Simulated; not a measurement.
Data:

```yaml
crystal:
  lattice:
    - [4.21421, 0.00000, 0.00000]
    - [0.00000, 5.95980, 0.00000]
    - [0.00000, 0.00000, 19.21421]
  atoms:
    - { symbol: P, position: [0.75000, 0.50288, 0.37874] }
    - { symbol: In, position: [0.25000, 0.28463, 0.40842] }
    - { symbol: P, position: [0.25000, 0.96640, 0.50000] }
    - { symbol: In, position: [0.75000, 0.70859, 0.50000] }
    - { symbol: P, position: [0.75000, 0.50288, 0.62126] }
    - { symbol: In, position: [0.25000, 0.28463, 0.59158] }
```

No spin polarisation.

Calculations: plane-wave PAW DFT at the PBE level (unnamed code 420 eV), scalar-relativistic without spin-orbit coupling, earlier PAW set. Settings: 8×6×1 k-points, 0.05 eV Fermi–Dirac smearing. The cell is a slab with vacuum along z.

### Question
Predict the smallest direct gap and band gap.

### Answer
The smallest direct gap comes out as 1.15 eV and the band gap comes out as 0.74 eV.

Whether these cells are dynamically stable was not tested. The cell was made from InP in the zinc blende structure (space group F-43m, No. 216) by this change: a free-standing slab of 3 layers (6 atoms, 2 a layer) is cut normal to [110], with 15 Å of vacuum and the in-plane cell held at bulk.
